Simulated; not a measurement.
Cell of Zr-slab on MoSe2 (a run towards one local minimum of the spacing) (MoSe2 trigonal-prismatic (1H); facing atoms over hollows or bridges; layers strained to one cell), atoms relaxed in a fixed cell:

```
CELL_PARAMETERS angstrom
      3.28228     0.00000     0.00000
     -1.64114     2.84254     0.00000
      0.00000     0.00000    31.92000
ATOMIC_POSITIONS crystal
  Se 0.66667 0.33333 0.29538
  Mo 0.33333 0.66667 0.34793
  Se 0.66667 0.33333 0.40391
  Zr 0.33333 0.66667 0.46785
  Zr 0.66667 0.33333 0.54598
  Zr 0.33333 0.66667 0.62891
  Zr 0.66667 0.33333 0.70383
```

Calculation: PBE (plane waves to 420 eV, PAW). No spin–orbit coupling; the runs are not spin-polarised. Its k-point mesh 15×15×1, Fermi–Dirac width 0.05 eV. A dipole correction is on.

Q: Give the plane-averaged electrostatic potential energy of an electron along the normal (the smooth PAW potential), about its mean over the cell, from 5 Å under the lowest atom to 5 Å over the highest.

A: (z (Å), V (eV)): (4.433, 6.03); (4.877, 6.03); (5.172, 6.03); (5.616, 6.03); (6.059, 6.03); (6.354, 6.03); (6.798, 6.01); (7.093, 5.98); (7.537, 5.84); (7.980, 5.31); (8.276, 4.27); (8.719, -0.53); (9.162, -3.51); (9.458, -4.00); (9.901, -4.38); (10.197, -4.56); (10.640, -10.52); (11.083, -16.19); (11.379, -14.09); (11.822, -5.61); (12.266, -4.17); (12.561, -4.50); (13.004, -4.43); (13.300, -4.15); (13.743, -1.89); (14.187, -4.39); (14.482, -10.46); (14.926, -15.63); (15.369, -10.15); (15.664, -3.56); (16.108, 1.22); (16.403, 0.51); (16.847, -6.76); (17.290, -14.81); (17.586, -14.71); (18.029, -6.49); (18.472, 0.79); (18.768, 1.92); (19.211, -1.23); (19.507, -7.21); (19.950, -14.98); (20.393, -12.40); (20.689, -6.06); (21.132, 0.36); (21.576, -1.09); (21.871, -6.56); (22.314, -14.82); (22.610, -15.08); (23.053, -7.27); (23.497, 0.47); (23.792, 2.89); (24.236, 4.71); (24.679, 5.48); (24.974, 5.71); (25.418, 5.88); (25.713, 5.92); (26.157, 5.96); (26.600, 5.97); (26.896, 5.97); (27.339, 5.98)
